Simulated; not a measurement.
```xyz
20
Lattice="4.0246 0.0000 0.0000 0.0000 4.0246 0.0000 0.0000 0.0000 15.7767" Properties=species:S:1:pos:R:3 pbc="T T T"
Sr     0.0000     0.0000     0.1284
O      2.0123     2.0123    -0.0463
Ti     2.0123     2.0123     2.0140
O      2.0123     0.0000     1.9142
O      0.0000     2.0123     1.9142
Sr     0.0000     0.0000     4.0007
O      2.0123     2.0123     3.8665
Ti     2.0123     2.0123     5.9256
O      2.0123     0.0000     5.8174
O      0.0000     2.0123     5.8174
Sr     0.0000     0.0000     7.9179
O      2.0123     2.0123     7.7791
Ti     2.0123     2.0123     9.8007
O      2.0123     0.0000     9.6735
O      0.0000     2.0123     9.6735
K      0.0000     0.0000    11.6527
O      2.0123     2.0123    11.7779
Ta     2.0123     2.0123    13.7360
O      2.0123     0.0000    13.8321
O      0.0000     2.0123    13.8321
```

Level of theory: PBE (plane waves to 420 eV, PAW). Scalar-relativistic, without spin–orbit coupling; the runs are not spin-polarised. Its k-point mesh 9×9×3, Fermi–Dirac width 0.05 eV.

### Question
This cell holds two materials in layers. Name them, and say how far the bulk titanate is strained when held on this in-plane lattice, in plane and along the normal, against its own cubic cell at this level.

### Answer
A (001) superlattice of 3 unit cells of SrTiO3 and 1 of KTaO3 (both in the cubic perovskite type), in-plane lattice that of KTaO3; the cell holds Sr3O12Ti3K1Ta1 (untilted, as the cell's symmetry holds it, where a distortion can lie lower).
| Property | Value |
|---|---|
| strain of bulk SrTiO3 held on this lattice, in plane and along the normal | +2.24 %, then -1.30 % |
